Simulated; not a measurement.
Worked example: relaxation of the atoms of Pt₃Ti (P4mm, 4 atoms in the cell).

Level of theory: PBE, PAW files (plane waves).

The change in words: one atom moved by 0.15 angstrom; relax: default → atoms; relax.f_tol: default → 0.05 eV/Å. Reference geometry:
```
Pt3Ti
1.0
    3.93960     0.00000     0.00000
    0.00000     3.93960     0.00000
    0.00000     0.00000     3.93960
Ti Pt
1 3
Direct
  0.00000   0.00000   0.00000
  0.00000   0.50000   0.50000
  0.50000   0.00000   0.50000
  0.50000   0.50000   0.00000
```

Reference input (self-consistent single point, DFT, PBE, plane waves, PAW files): basis.ecutwfc = 420 eV; kpoints.mp_grid.grid = 8 8 8; hamiltonian.xc = pbe; hamiltonian.pseudopotentials = {kind: paw} (the program's default PAW files); scf.occupations.method = gaussian; scf.occupations.width = 0.1 eV. This run's input differs from it in these lines:

```diff
@@ -6,3 +6,3 @@
   atoms:
-    - { symbol: Ti, position_ang: [0.000000, 0.000000, 0.000000] }
+    - { symbol: Ti, position_ang: [0.000000, 0.000000, 0.150000] }
     - { symbol: Pt, position_ang: [0.000000, 1.969800, 1.969800] }
@@ -24,2 +24,4 @@
     width: 0.1 eV
+relax:
+  f_tol: 0.05
 output:
```

Output (repeated stretches shortened):

```
   [... SCF lines of the steps left out ...]
relax step   1: F+E_penalty+E_count = -40077.17632113 eV  Δ(F+E_penalty+E_count) = +0.000e0 eV  max|allowed force component| = 6.186e-1 eV/Å  Δτ_max = 0.0000 Å  (8 SCF iters, dr2 threshold 6.25e-5 eV, accepted)
relax step   2: F+E_penalty+E_count = -40077.21263156 eV  Δ(F+E_penalty+E_count) = -3.631e-2 eV  max|allowed force component| = 2.512e-1 eV/Å  Δτ_max = 0.0659 Å  (6 SCF iters, dr2 threshold 2.39e-5 eV, accepted)
relax step   3: F+E_penalty+E_count = -40077.22145707 eV  Δ(F+E_penalty+E_count) = -8.826e-3 eV  max|allowed force component| = 4.894e-3 eV/Å  Δτ_max = 0.0457 Å  (6 SCF iters, dr2 threshold 3.94e-6 eV, accepted)
relax step   4: F+E_penalty+E_count = -40077.22145707 eV  Δ(F+E_penalty+E_count) = -9.095e-10 eV  max|allowed force component| = 4.867e-3 eV/Å  Δτ_max = 0.0000 Å  (6 SCF iters, accepted)
the relaxation is at rest under the 8 symmetry operations that the run kept from its start: a minimum is not shown …
Stability not checked: this state was not tested for a lower state beside it, because too few of the mixer's solves of this state at the end of the SCF gave a …
Free energy (F): -40077.221457 eV
Internal energy: -40077.212591 eV  (E = F + TS)
E sigma→0 (E₀):  -40077.217024 eV
Entropy (-TS):   -0.008866 eV (-2.216 meV/atom)
Fermi energy:    21.686236 eV
--- Forces (eV/Å), atoms counted from 1 ---
  atom   1  Ti    -0.00000000     0.00000000    -0.00486672
   [... lines left out ...]
  F+E_penalty+E_count = -40077.22145707 eV   max|allowed force component| = 4.867e-3 eV/Å
  atoms:
    - { symbol: Ti, position: [-3.513712426460366e-35, 0.0, 0.009759737222232438] }
    - { symbol: Pt, position: [1.986011371477598e-35, 0.5, 0.509453276232364] }
    - { symbol: Pt, position: [0.5, 0.0, 0.509453276232364] }
    - { symbol: Pt, position: [0.5, 0.5, 0.009408641778162904] }
```

The run converged.  The full log also holds: “iter 5 did not close the SCF: its close was put off for the readings that it lacked (scf_convergence_deferred on its scf_iter line)”. The full log also holds: “iter 5 did not close the SCF: its close was put off for the readings that it lacked (scf_convergence_deferred on its scf_iter line)”.

Summary of the result:
- Free energy E − TS (on the zero of these files) = -40077.2215 eV
- Fermi level (on the code's own zero) = 21.69 eV
- Pressure = 1.52 GPa
- Largest force (vector length) = 0.005 eV/Å
- Relaxation steps = 4

The starting cell has typed, rounded lattice constants, without a prior relaxation at this level. Its lattice was rescaled by up to half a per cent. For this run, on top of that: one atom moved by 0.15 angstrom. Spin polarisation is off. The relaxation keeps the symmetry of its start, so its end need not be a minimum. The program's pressure includes its estimate of the finite-basis (Pulay) stress.

Cost on one core of a shared machine: roughly 40 s.

Keys are those of the program.
